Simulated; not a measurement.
**N on the 1x1 (111) surface of rock-salt TiN (cut with top plane Ti), one in a 2x1 cell, started at the site 'bridge Ti-Ti (span 3.0 Å)'**

Level of theory: PBE (plane waves to 420 eV, PAW).

Set-up: 15 atoms, 7.2 Å thick at the start under the adsorbate (thin: gaps and levels are the slab's own); mesh 5x10x1; 0.1 eV smearing; dipole correction on; 6 atoms held, the rest relaxed; symmetry of the start imposed; no spin, no spin-orbit, no U, no dispersion correction. At the end it is bonded to 3 Ti. In PBE it is, or lies within 0.03 eV of, the lowest of the starts that converged.

```json
{
  "adsorption energy against ½ N2(g)": "-2.26 eV",
  "work_function_of_the_top_face": "5.12 eV",
  "change_of_the_work_function": "0.48 eV",
  "change_of_the_step_from_the_bottom_to_the_top_vacuum_level_against_the_clean_slab": "0.49 eV",
  "energy_released_by_relaxation": "3.82 eV",
  "height of the binding atom over the mean of the host atoms within 0.3 Å of the top one": "0.995 Å",
  "nearest_host_atoms_of_the_binding_atom": "Ti at 1.92 Å, Ti at 1.93 Å, N at 2.82 Å",
  "largest_move_of_a_host_atom": "0.25 Å",
  "note": "the adsorbate left its starting site by 1.0 Å",
  "cost": "around 5 core-minutes (rough)"
}
```

A negative adsorption energy means that the adsorbate is more stable on the surface than in its reference.
